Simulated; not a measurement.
**Ti3O5, pressure series**

Consider Ti3O5 (space group Cmcm, No. 63).

```xyz
16
Lattice="1.8750 -4.8963 0.0000 1.8750 4.8963 0.0000 0.0000 0.0000 9.8219" Properties=species:S:1:pos:R:3 pbc="T T T"
Ti     1.8750    -1.9514     7.3664
Ti     1.8750     1.9514     2.4555
Ti     1.8750     1.2731     5.4629
Ti     1.8750    -1.2731     4.3590
Ti     1.8750    -1.2731     0.5520
Ti     1.8750     1.2731     9.2699
O      1.8750    -2.3268     2.4555
O      1.8750     2.3268     7.3664
O      1.8750     0.4827     3.6782
O      1.8750    -0.4827     6.1437
O      1.8750    -0.4827     8.5891
O      1.8750     0.4827     1.2328
O      1.8750    -3.1258     9.1772
O      1.8750     3.1258     0.6447
O      1.8750     3.1258     4.2662
O      1.8750    -3.1258     5.5556
```

Cell and atoms are relaxed at each pressure.

Level of theory: Kohn–Sham DFT with the PBEsol functional, run with PAW and 420 eV plane waves, no spin-orbit coupling.

Notes on the quantities. enthalpy: H = E + PV relative to the base's energy.

```tsv
variant	enthalpy	shortest interatomic distance
base	–	1.883 Å
pressure 0.3 GPa	+0.02 eV/atom	1.882 Å
pressure 0.7 GPa	+0.05 eV/atom	1.881 Å
pressure 1.5 GPa	+0.11 eV/atom	1.878 Å
pressure 3 GPa	+0.21 eV/atom	1.872 Å
pressure 5 GPa	+0.35 eV/atom	1.864 Å
pressure 7.5 GPa	+0.51 eV/atom	1.876 Å
```

Load acts through the strain it causes; cell and atoms are relaxed under it. Between 5 and 7.5 GPa the cell shortens sharply along b and widens along a within the same space group, so the last row belongs to a denser, differently shaped structure and its shortest distance does not continue the trend. No phonon test of stability was made. No other phases were tried under pressure. No Hubbard U is applied, and correlation can decide whether such a compound is a metal. All final runs are without spin polarisation.
